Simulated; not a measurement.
Base system: Hf in the hcp (Mg type) structure (space group P6_3/mmc, No. 194; a = 3.2040 Å, c = 5.0726 Å; relaxed with 0.1 eV smearing). Axes: x lies along a and z along c of the hexagonal cell.

Method: PBE (plane waves to 420 eV, PAW, no spin-orbit coupling).

Modification: the cell is stretched by 2.00 % along x with no lateral relaxation, atoms relaxed at fixed cell.

Task: Predict the stress tensor and what it implies for the stiffness.

Result: Stress of the strained cell less that of the base (GPa, compression positive):
```
   -3.2     0.0     0.0
    0.0    -1.5     0.0
    0.0     0.0    -1.3
```

Then −Δσ_ii/ε with ε = 0.0200 gives secant stiffness values (nonlinear terms included at this strain): C11 ≈ 162 GPa, C12 ≈ 73 GPa and C13 ≈ 66 GPa.

As a check, the harmonic strain energy −½ V₀ Δσ:ε is 4.6 meV/atom; the computed energy rise is 4.7 meV/atom.

Stability against distortions was not tested. The final runs are not spin-polarised.

The program is a quantum-chemistry and plane-wave code.
